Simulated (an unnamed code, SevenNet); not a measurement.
## Fluorite HgF2: lattice parameter a by level of theory

No measured value is used here.

| level (code) | value (Å) |
|---|---|
| SevenNet-l3i5 (SevenNet) | 5.651 |
| LDA (unnamed code) | 5.453 |
| PBE (unnamed code) | 5.644 |
| PBE-D4 (unnamed code) | 5.608 |
| r²SCAN+SOC (unnamed code) | ? |
| HSE06 (unnamed code) | ? |

Question: Complete the blanks.

Answer: 
- r²SCAN+SOC (unnamed code), value (Å): 5.543
- HSE06 (unnamed code), value (Å): 5.565

Density-functional levels without +SOC have no spin–orbit coupling. Cutoffs and k meshes differ between the levels. The unnamed code's density-functional and Hartree–Fock values are scalar-relativistic unless marked +SOC, with PAW data made under PBE.

Machine-learned potentials (SevenNet-l3i5) are trained on DFT data, which may include these solids.
